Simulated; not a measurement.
The reference is CsPbCl₃ in the cubic perovskite structure (space group Pm-3m, No. 221).

```
CsPbCl3
1.0
    5.73561     0.00000     0.00000
    0.00000     5.73561     0.00000
    0.00000     0.00000     5.73561
Cs Pb Cl
1 1 3
Direct
  0.00000   0.00000   0.00000
  0.50000   0.50000   0.50000
  0.50000   0.00000   0.50000
  0.00000   0.50000   0.50000
  0.50000   0.50000   0.00000
```

Cartesian axes are those of the cell as printed.

Calculations: plane-wave PAW DFT at the PBE level (unnamed code 420 eV), scalar-relativistic without spin-orbit coupling.

For the base:

- Volume per atom: 37.74 Å³
- Pressure: 0.0 kbar

Modification: tensile biaxial strain of 3.00 % in the plane normal to [001], as in epitaxy on a mismatched substrate; the out-of-plane cell vector and the atoms relax.

**Question.** What happens to the volume per atom?

**Answer.** The volume per atom grows by 1.927 Å³ (37.74 Å³ → 39.66 Å³).

**Question.** What does the calculation give for the pressure after the change?

**Answer.** The pressure (mean of the normal stresses, compression positive) goes from zero to -9.0 kbar.

Stability against distortions was not tested. Many cubic perovskites are stable only at high temperature; tilts and polar distortions were not tested. This is not the structure that CsPbCl3 has at room temperature and ambient pressure.
